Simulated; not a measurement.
## Cubic perovskite RbCdF3: smallest direct gap on the k points sampled by level of theory

No measured value is used here.

```csv
level (code),value (eV),cell (Å³/atom)
LDA,4.91,16.21
LDA+SOC,4.55,17.01
BLYP,4.92,17.01
PBEsol,4.66,17.16
PBEsol+SOC,4.69,17.01
B3LYP (VWN-RPA form),7.27,17.01
HSE06,6.86,17.57
HSE06+SOC,7.05,17.01
PBE0,7.84,17.01
```

At these levels the smallest gap is indirect and lower: LDA 2.96, LDA+SOC 2.91, BLYP 3.27, PBEsol 3.05, PBEsol+SOC 3.05, B3LYP (VWN-RPA form) 5.45, HSE06 5.21, HSE06+SOC 5.24, PBE0 6.00 eV. Computed values are for a static lattice. Spin–orbit coupling is included only where a level's name says +SOC; with heavier elements it mostly lowers gaps and can invert bands. Here each +SOC row stands at another cell than the row without it, so their difference is not the effect of spin–orbit coupling alone.  LDA, PBEsol, HSE06: the relaxation could not lower the start's symmetry, so the cell can be a saddle point above a distorted one. Values are at a fixed cell, not relaxed at this level and not confirmed as the measured one; LDA at the level's own relaxed cell; PBEsol at the level's own equilibrium cell; HSE06 at the level's own relaxed cell. Cutoffs and k meshes differ between the levels. The program's density-functional and Hartree–Fock values are scalar-relativistic unless marked +SOC, with PAW data made under PBE.

The program is a quantum-chemistry and plane-wave code.
